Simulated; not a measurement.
# Convergence test for PdI₂ (Pnnm, 6 atoms in the cell)

```yaml
crystal:
  lattice:
    - [6.92245, 0.00000, 0.00000]
    - [0.00000, 7.89604, 0.00000]
    - [0.00000, 0.00000, 3.84056]
  atoms:
    - { symbol: Pd, position: [0.00000, 0.00000, 0.00000] }
    - { symbol: Pd, position: [0.50000, 0.50000, 0.50000] }
    - { symbol: I, position: [0.30319, 0.35933, 0.00000] }
    - { symbol: I, position: [0.69681, 0.64067, 0.00000] }
    - { symbol: I, position: [0.80319, 0.14067, 0.50000] }
    - { symbol: I, position: [0.19681, 0.85933, 0.50000] }
```

Method: HSE06, default PAW files made with PBE (plane waves).

The starting cell comes from a database of computed structures (which also holds hypothetical and non-ambient phases and stackings), without a prior relaxation at this level. Its lattice was rescaled by a random factor within 2.5 % of one. Spin-orbit coupling is off. The program's pressure includes its estimate of the finite-basis (Pulay) stress.

Held fixed: basis.ecutwfc = 420 eV; hamiltonian.xc = hse06; hamiltonian.pseudopotentials = {kind: paw} (the program's default PAW files); scf.occupations.method = fixed.

ΔF is the free energy per atom less that of the last row (3 3 5).

The series runs over kpoints.mp_grid.grid = 1 1 2; 2 1 2; 2 2 3; 3 3 5.

From which setting on does the gap on the mesh stay within 0.01 eV of the last one?

Only the last setting itself: the one before it still differs by 0.060 eV, so the series does not show convergence to this tolerance.

From which setting on does the pressure stay within 0.1 GPa of the last one?

Only the last setting itself: the one before it still differs by 0.26 GPa, so the series does not show convergence to this tolerance.

```csv
kpoints.mp_grid.grid,ΔF (meV/atom),pressure (GPa),largest force (eV/Å),gap on the mesh (eV),irreducible k-points,iterations
1 1 2,-7.0,1.21,0.233,2.168,2,21
2 1 2,-9.8,1.31,0.154,2.140,4,20
2 2 3,-21.3,1.03,0.022,1.879,8,20
3 3 5,0.00,1.29,0.063,1.819,12,22
```

Gaps are taken between levels on the mesh.

Keys are those of the program.
